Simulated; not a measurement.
A self-consistent single point of a four-layer slab, stacked MoS₂/MoSe₂/MoSe₂/MoS₂ with vacuum along c (overall formula MoSeS, P-3m1, 12 atoms in the cell), with the unnamed code.

Level of theory: PBEsol, default PAW files made with PBE (plane waves; the unnamed code).

```yaml
crystal:
  lattice:
    - [3.25004, 0.00000, 0.00000]
    - [-1.62502, 2.81462, 0.00000]
    - [0.00000, 0.00000, 35.86214]
  atoms:
    - { symbol: Mo, position: [0.33333, 0.66667, 0.71867] }
    - { symbol: Mo, position: [0.66667, 0.33333, 0.28133] }
    - { symbol: Mo, position: [0.33333, 0.66667, 0.09461] }
    - { symbol: Mo, position: [0.66667, 0.33333, 0.90539] }
    - { symbol: Se, position: [0.33333, 0.66667, 0.95220] }
    - { symbol: Se, position: [0.66667, 0.33333, 0.04780] }
    - { symbol: Se, position: [0.66667, 0.33333, 0.14142] }
    - { symbol: Se, position: [0.33333, 0.66667, 0.85858] }
    - { symbol: S, position: [0.33333, 0.66667, 0.32402] }
    - { symbol: S, position: [0.66667, 0.33333, 0.67598] }
    - { symbol: S, position: [0.66667, 0.33333, 0.76138] }
    - { symbol: S, position: [0.33333, 0.66667, 0.23862] }
```

Reference input (self-consistent single point, DFT, PBEsol, plane waves, default PAW files made with PBE): basis.ecutwfc = 420 eV; kpoints.mp_grid.grid = 6 6 1; hamiltonian.xc = pbesol; hamiltonian.pseudopotentials = {kind: paw} (the program's default PAW files); scf.occupations.method = fixed. This run's input differs from it in these lines:

Unnamed-code input:
```diff
@@ -22,3 +22,3 @@
 kpoints:
-  mp_grid: { grid: [6, 6, 1] }
+  mp_grid: { grid: [18, 18, 2] }
 hamiltonian:
```

Output, abridged:

```
SCF iter   1: F=—  HF=-44836.155273 eV  |F-HF|=—  |Δ(HF+E_count)|=         —  Δρ=5.49e-3  dr2=1.06e-1  ethr=1.77e-3  ⟨swp⟩=5.1  Hψ=21687  notcnv=0  defer=767
all-band conjugate gradients solve this SCF's bands
preconditioner: auto → Resta (q_TF=auto, 2.378 Å⁻¹)
SCF iter   2: F=—  HF=-44836.154836 eV  |F-HF|=—  |Δ(HF+E_count)|=   4.37e-4  Δρ=2.84e-3  dr2=2.63e-2  ethr=7.35e-5  ⟨swp⟩=2.6  Hψ=10035  notcnv=0  defer=958
   [... lines left out ...]
SCF iter   8: F=—  HF=-44836.157229 eV  |F-HF|=—  |Δ(HF+E_count)|=   2.38e-4  Δρ=2.40e-5  dr2=4.65e-6  ethr=1.80e-8  ⟨swp⟩=2.1  Hψ=8894  notcnv=0  defer=807
SCF iter   9: F=—  HF=-44836.157229 eV  |F-HF|=—  |Δ(HF+E_count)|=   6.78e-8  Δρ=8.08e-6  dr2=4.92e-7  ethr=3.23e-9  ⟨swp⟩=2.1  Hψ=8294  notcnv=0  defer=808
SCF iter  10: F=—  HF=-44836.157229 eV  |F-HF|=—  |Δ(HF+E_count)|=   1.13e-7  Δρ=3.58e-6  dr2=1.90e-7  ethr=3.42e-10  ⟨swp⟩=2.0  Hψ=8029  notcnv=0  defer=808
SCF iter  11: F=-44836.157229 eV  HF=-44836.157229 eV  |F-HF|=3.63e-8  |Δ(HF+E_count)|=   6.90e-9  Δρ=1.97e-6  dr2=5.01e-8  ethr=6.94e-11  ⟨swp⟩=13.5  Hψ=32882  notcnv=0
SCF 1 converged in 11 iterations: F = -44836.157229 eV  dr2 = 5.01e-8
Free energy (F): -44836.157229 eV
Internal energy: -44836.157229 eV  (E = F + TS)
E sigma→0 (E₀):  -44836.157229 eV
Fermi energy:    6.325540 eV
--- Forces (eV/Å), atoms counted from 1 ---
  atom   1  Mo     0.00000000    -0.00000000    -0.00392681
  atom   2  Mo    -0.00000000     0.00000000     0.00392681
  atom   3  Mo     0.00000000     0.00000000     0.01213241
  atom   4  Mo     0.00000000    -0.00000000    -0.01213241
  atom   5  Se    -0.00000000     0.00000000    -0.10261884
  atom   6  Se     0.00000000    -0.00000000     0.10261884
  atom   7  Se    -0.00000000    -0.00000000    -0.11233472
  atom   8  Se     0.00000000     0.00000000     0.11233472
  atom   9  S     -0.00000000     0.00000000    -0.16334106
   [... lines left out ...]
  atom  12  S      0.00000000     0.00000000     0.12528400
--- Stress (GPa, compression-positive) ---
       -2.815014       0.000000      -0.000000
        0.000000      -2.815014      -0.000000
       -0.000000       0.000000      -1.112492
  P = ⅓ Tr σ = -2.2475 GPa (-22.475 kbar)
  The stress holds the Pulay correction. Without it, at fixed plane waves, as pw.x and ABINIT print it: P = -2.2590 GPa
```

The run converged in 11 iterations. Against the reference run the free energy stays essentially unchanged (within 1 meV/atom), the pressure hardly changes (-2.24 to -2.25 GPa), the largest force goes from 0.157 to 0.163 eV/Å and the gap on the mesh hardly changes (0.672 to 0.673 eV).

The starting cell comes from a database of computed structures (which also holds hypothetical and non-ambient phases and stackings), without a prior relaxation at this level. The unnamed code's pressure includes its estimate of the finite-basis (Pulay) stress. Stress and pressure are taken over the whole cell, vacuum included, so they depend on the vacuum's thickness and aren't those of a bulk crystal.

Cost on one core of a shared machine: roughly 2 min.
